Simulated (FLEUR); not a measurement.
A self-consistent single point of CaPdF₆ (R-3, 8 atoms in the cell) with FLEUR.

Computed with PBEsol, all-electron FLAPW (FLEUR), scalar-relativistic valence.

The change in words: lattice scaled by 0.98. Reference geometry:
```
CELL_PARAMETERS angstrom
      2.57050     1.48408     4.89179
     -2.57050     1.48408     4.89179
      0.00000    -2.96816     4.89179
ATOMIC_POSITIONS crystal
  Ca 0.50000 0.50000 0.50000
  Pd 0.00000 0.00000 0.00000
  F  0.38449 0.06381 0.78174
  F  0.61551 0.93619 0.21826
  F  0.78174 0.38449 0.06381
  F  0.21826 0.61551 0.93619
  F  0.06381 0.78174 0.38449
  F  0.93619 0.21826 0.61551
```

Reference input (self-consistent single point, DFT, PBEsol, all-electron FLAPW (FLEUR), scalar-relativistic valence): Kmax = 4.7 1/bohr; GmaxXC = 18.8 1/bohr; xcFunctional = PBEs; jspins = 1; l_soc = F; mode = hist; fermiSmearingEnergy = 0.00183747 Htr; mesh (inpgen div1-3) = 4 4 4; inpgen gamma flag = true; Gmax = 18.8 1/bohr; numbands = 0; maxIterBroyd = 25. This run's input differs from it in these lines:

```diff
@@ -3,6 +3,6 @@
 &input film=f /
-0.4492432635 0.2593707191 0.8549311787
--0.4492432635 0.2593707191 0.8549311787
-0.0000000000 -0.5187414382 0.8549311787
-10.8127405563
+0.4492432766 0.2593706851 0.8549311821
+-0.4492432766 0.2593706851 0.8549311821
+0.0000000000 -0.5187414950 0.8549311442
+10.5964855494
 1.0 1.0 1.0
@@ -50,5 +50,5 @@
          <bravaisMatrix>
-            <row-1>    4.8575508548910173     2.8045082935292647     9.2441490287748529</row-1>
-            <row-2>   -4.8575508548910173     2.8045082935292647     9.2441490287748529</row-2>
-            <row-3>    0.0000000000000000    -5.6090165870585293     9.2441490287748529</row-3>
+            <row-1>    4.7603998886570080     2.7484177166001280     9.0592659168541108</row-1>
+            <row-2>   -4.7603998886570080     2.7484177166001280     9.0592659168541108</row-2>
+            <row-3>    0.0000000000000000    -5.4968367556416524     9.0592655152473078</row-3>
          </bravaisMatrix>
```

Log, with long lists cut:

```
 Iteration:     1   Distance:      26.60496543 me/bohr^3
 Iteration:     2   Distance:      23.22898823 me/bohr^3
 Iteration:     3   Distance:      13.57331043 me/bohr^3
 Iteration:     4   Distance:      18.15875586 me/bohr^3
 Iteration:     5   Distance:       2.15618626 me/bohr^3
   [... 9 lines left out ...]
 Iteration:    15   Distance:       0.00013756 me/bohr^3
 Iteration:    16   Distance:       0.00013686 me/bohr^3
 Iteration:    17   Distance:       0.00001619 me/bohr^3
 Iteration:    18   Distance:       0.00000184 me/bohr^3
 Reset of history
 Run finished successfully
 Stop message:
   Structural relaxation: new displacements generated

[file out, last iteration]
             iter=     19
[...]
          total density-effective poten   -1.0246287325E+04
          total charge density-energy d   -2.3741349993E+02
 Updated energy parameters for spin:           1
[...]
 fermi energy and band-weighting factors:

[...]
FERMIE:
          first approx. to ef    (T=0)  :   0.247933 htr   (energy of the highest occ. eigenvalue)
          number of occ. states  (T=0)  :        476
          first approx. to seigv (T=0)  : -15.271889 htr
          sum of weights of occ. states :  34.000000
          sum of semicore charge        :   0.000000 e
FERHIS:  Fermi-Energy by histogram:
          bandgap                     :   0.086341 htr
   [... lines left out ...]
          charge neutrality (T=0)     :   0.000000    (zero if the highest occ. eigenvalue is "entirely" occupied)
 Direct bandgap for spin            1 :    8.7439673549381036E-002  Htr
 ---->    free energy=                     -6321.7023603072 htr
   [... lines left out ...]
 TOTAL FORCE FOR ATOM TYPE=  1  X=  0.000   Y=  0.000   Z= 13.589
                       FX_TOT= 0.000000 FY_TOT= 0.000000 FZ_TOT= 0.000000
 TOTAL FORCE FOR ATOM TYPE=  2  X=  0.000   Y=  0.000   Z=  0.000
                       FX_TOT= 0.000000 FY_TOT= 0.000000 FZ_TOT= 0.000000
 TOTAL FORCE FOR ATOM TYPE=  3  X=  1.527   Y=  2.432   Z=  2.084
                       FX_TOT= 0.003754 FY_TOT= 0.005258 FZ_TOT= 0.004961
```

The run converged in 18 iterations. FLEUR gives forces in its relaxation mode, with a further iteration, so its stop message speaks of a relaxation. Against the reference run the free energy goes up by 5.4 meV/atom, the largest force goes from 0.280 to 0.419 eV/Å and the gap on the mesh goes from 2.123 to 2.349 eV.

The starting cell comes from a database of computed structures (which also holds hypothetical and non-ambient phases and stackings), without a prior relaxation at this level. For this run, on top of that: lattice scaled by 0.98. Values depend on the basis (sphere radii, cutoffs, local orbitals), which need not be converged.

Cost on one core of a shared machine: roughly 4 min.
